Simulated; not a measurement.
A geometry from early in the relaxation of Ag on the 1x1 (100) surface of rock-salt MgO (cut with top plane Mg + O), one in a 2x2 cell, started at the site 'top O'.

Host crystal: rock-salt MgO, with a band gap (PBE, scalar-relativistic without spin-orbit coupling).

```xyz
33
Lattice="6.0155 0.0000 0.0000 0.0000 6.0155 0.0000 0.0000 0.0000 25.5000" Properties=species:S:1:pos:R:3 pbc="T T T"
Mg     1.5039     1.5039     9.5840
Mg     1.5039     4.5117     9.5840
Mg     4.5117     1.5039     9.5840
Mg     4.5117     4.5117     9.5840
O      0.0000     0.0000     9.5346
O      0.0000     3.0078     9.5346
O      3.0078     0.0000     9.5346
O      3.0078     3.0078     9.5346
Mg     0.0000     0.0000    11.6812
Mg     0.0000     3.0078    11.6812
Mg     3.0078     0.0000    11.6812
Mg     3.0078     3.0078    11.6812
O      1.5039     1.5039    11.6908
O      1.5039     4.5117    11.6908
O      4.5117     1.5039    11.6908
O      4.5117     4.5117    11.6908
Mg     1.5039     1.5039    13.8188
Mg     1.5039     4.5117    13.8188
Mg     4.5117     1.5039    13.8188
Mg     4.5117     4.5117    13.8188
O      0.0000     0.0000    13.8092
O      0.0000     3.0078    13.8092
O      3.0078     0.0000    13.8092
O      3.0078     3.0078    13.8092
Mg     0.0000     0.0000    15.9160
Mg     0.0000     3.0078    15.9160
Mg     3.0078     0.0000    15.9160
Mg     3.0078     3.0078    15.9160
O      1.5039     1.5039    15.9654
O      1.5039     4.5117    15.9654
O      4.5117     1.5039    15.9654
O      4.5117     4.5117    15.9654
Ag     1.5039     1.5039    18.1254
```

Slab: 33 atoms, 6.4 Å thick at the start under the adsorbate (thin: gaps and levels are the slab's own); k 3x3x1, smearing 0.01 eV, dipole-corrected; one frame; symmetry of the start imposed; spin-polarised, no spin-orbit, no U, no dispersion correction.

### Question
Which of the free atoms feel forces over three tenths of the largest in PBE, and what are they? Held atoms (counted from 1): 1, 2, 3, 4, 5, 6, 7, 8, 9, 10, 11, 12, 13, 14, 15, 16.

### Answer


| atom | Fx (eV/Å) | Fy | Fz |
|---|---|---|---|
| Ag33 | 0.00 | 0.00 | 1.39 |
| O29 | 0.00 | 0.00 | -1.15 |
| Mg25 | -0.45 | -0.45 | 0.22 |
| Mg26 | -0.45 | 0.45 | 0.22 |
| Mg27 | 0.45 | -0.45 | 0.22 |
| Mg28 | 0.45 | 0.45 | 0.22 |
